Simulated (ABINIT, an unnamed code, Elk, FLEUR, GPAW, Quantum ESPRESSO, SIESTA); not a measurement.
## Na₂S (Fm-3m, 3 atoms in the cell) computed with different codes at matched settings

Self-consistent single point.

```yaml
crystal:
  lattice:
    - [0.00000, 3.24916, 3.24916]
    - [3.24916, 0.00000, 3.24916]
    - [3.24916, 3.24916, 0.00000]
  atoms:
    - { symbol: Na, position: [0.25000, 0.25000, 0.25000] }
    - { symbol: Na, position: [0.75000, 0.75000, 0.75000] }
    - { symbol: S, position: [0.00000, 0.00000, 0.00000] }
```

Shared settings, as the unnamed code writes them: kpoints.mp_grid.grid = 7 7 7; scf.occupations.method = fixed. Potentials and cutoffs stand in the table.

```tsv
code	model	pressure (GPa)	gap on the mesh (eV)	cutoff
ABINIT	PBE, norm-conserving pseudopotentials (PseudoDojo nc-sr-05 PBE standard)	1.00	2.549	44 Ha
Quantum ESPRESSO	PBE, SSSP 1.1.2 efficiency (PBE) pseudopotentials	1.09	2.551	40 Ry
GPAW	PBE, GPAW PAW datasets PBE (gpaw-data 1.0.1)	0.94	2.562	850 eV
unnamed code	PBE, default PAW files	0.96	2.553	default
Elk	PBE, all-electron FP-LAPW, Elk's shipped species files, APW+lo basis with extra local orbitals	–	2.534	rgkmax 8
SIESTA	GGA PBE, numerical atomic orbitals DZP, PseudoDojo PBE standard norm-conserving potentials (rewritten from UPF to PSML)	0.24	2.581	grid 400 Ry
FLEUR	PBE, all-electron FLAPW (FLEUR), scalar-relativistic valence	–	2.578	Kmax 4.1 1/bohr
```

A dash marks a value that a program does not give, or that is left out as unsure.

Gaps are read on the mesh.

The spread over the programs that give each value: pressure within 0.85 GPa; gap on the mesh within 0.047 eV.

SIESTA uses small atom-centred bases, whose incompleteness enters pressures, forces and empty levels differently from a plane-wave cutoff. Elk and FLEUR treat all electrons, but the usual bases taken here (sphere radii, linearisation, local orbitals, empty states) were not tested for convergence, so the values are no reference for the others. The unnamed code's pressure is given at a fixed set of plane waves, as the other plane-wave codes print theirs.

On the base mesh (5 5 5) the same programs gave: the unnamed code pressure 0.96 GPa, gap on the mesh 2.553 eV; Quantum ESPRESSO pressure 1.08 GPa, gap on the mesh 2.551 eV; ABINIT pressure 1.00 GPa, gap on the mesh 2.549 eV; GPAW pressure 0.94 GPa, gap on the mesh 2.562 eV; Elk gap on the mesh 2.534 eV; FLEUR gap on the mesh 2.578 eV; SIESTA pressure 0.24 GPa, gap on the mesh 2.581 eV.

The starting cell comes from a database of computed structures (which also holds hypothetical and non-ambient phases and stackings), without a prior relaxation at this level.

Left out of this page: CP2K (on another mesh).

Keys are those of the unnamed code.
